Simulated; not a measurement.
Cell and atoms of liquid or glassy (it is in mid-quench) Zr20O37N2: The frame is taken from the quench, at a set temperature of 2392 K (mean kinetic temperature of the ramp that ends there 2467 K), run with the CHGNet potential and a short-range wall. O and N atoms were pushed apart under 1.9 Å during the dynamics, to hinder bonds among them. The volume is set by the preparation, not predicted. It is a model cell: composition and starting density were chosen by hand, and all elements were melted together. The stretch lasted under a few ps.

```xyz
59
Lattice="9.1076 0.0000 0.0000 0.0000 9.1076 0.0000 0.0000 0.0000 9.1076" Properties=species:S:1:pos:R:3 pbc="T T T"
Zr     1.1082     5.2099     3.0437
Zr     6.1110     2.4084     1.1054
Zr     4.1267     1.0209     7.8699
Zr     3.2502     4.1108     9.0382
Zr     3.9410     7.0136     1.5122
Zr     3.0494     6.2023     7.2050
Zr     8.0389     2.5178     4.4698
Zr     7.6412     5.8267     0.8481
Zr     5.2054     7.3844     6.0698
Zr     0.5329     2.7959     7.7284
Zr     8.5197     6.0428     6.2515
Zr     4.8574     4.6742     3.6927
Zr     7.6558     8.1125     3.0221
Zr     4.9411     0.9218     3.9710
Zr     1.7231     1.5725     2.6710
Zr     1.1259     8.3814     0.1299
Zr     1.5254     8.6278     5.4262
Zr     7.3785     0.3910     7.9691
Zr     2.6931     3.0021     5.5290
Zr     5.9792     4.1940     6.7970
O      1.3044     1.3840     0.7680
O      7.8728     8.1072     0.8608
O      8.9411     7.9813     4.7468
O      5.0568     6.0200     8.4134
O      1.8409     4.6022     7.4765
O      5.4388     8.7202     7.7132
O      7.1944     7.5495     6.7541
O      6.5134     4.1899     1.6488
O      4.0517     1.2666     5.8332
O      0.1773     6.5723     0.2942
O      8.1537     2.1722     0.1588
O      0.8933     7.0469     7.0843
O      2.9509     6.2317     3.1863
O      3.0606     8.7984     1.2998
O      2.7003     2.4517     7.6561
O      5.1596     8.3450     4.5457
O      6.4832     0.6448     2.0540
O      6.8929     0.9141     4.9487
O      1.2394     1.9099     4.8455
O      8.5017     6.1489     2.7717
O      9.0343     0.3088     2.8835
O      0.3285     4.8116     4.8531
O      2.5727     8.7491     7.2257
O      2.7481     6.6701     8.9951
O      8.2966     3.2605     6.3070
O      3.7072     2.6965     3.6171
O      0.0112     0.7245     7.4843
O      4.1940     2.3739     0.5940
O      7.8741     5.0415     7.9869
O      4.1422     4.6401     1.6295
O      5.7267     2.2066     7.6678
O      1.7540     4.2282     1.1798
O      0.1766     3.1051     2.8704
O      3.1154     7.2593     5.3888
O      5.9792     6.9922     2.2738
O      3.0248     0.2484     3.9360
O      6.4177     5.4926     5.3028
N      4.2319     4.6375     5.8341
N      6.3383     3.0645     3.5610
```

Calculation: PBE, scalar-relativistic without spin-orbit coupling (plane waves to 420 eV, PAW). Sampling: the zone centre alone; Fermi-Dirac width 0.1 eV; no spin polarisation.

Task: What static pressure (without the ions' kinetic part) does the frame have on this sampling and cutoff?

Result: 0.82 GPa

Task: Which atoms bear the largest forces, and how large is the r.m.s. force component?

Result: Zr14 (6.99 eV/Å along [0.20, 0.94, -0.26]), O36 (5.57 eV/Å along [0.37, -0.91, -0.18]), Zr10 (5.29 eV/Å along [-0.56, -0.08, 0.82]), Zr4 (5.07 eV/Å along [-0.07, -0.19, 0.98]), Zr6 (4.94 eV/Å along [-0.71, 0.20, -0.68]), O47 (4.28 eV/Å along [0.85, -0.09, -0.51]), Zr9 (3.98 eV/Å along [0.88, -0.19, 0.44]), Zr12 (3.96 eV/Å along [0.58, -0.57, -0.58]). The r.m.s. component is 1.69 eV/Å.
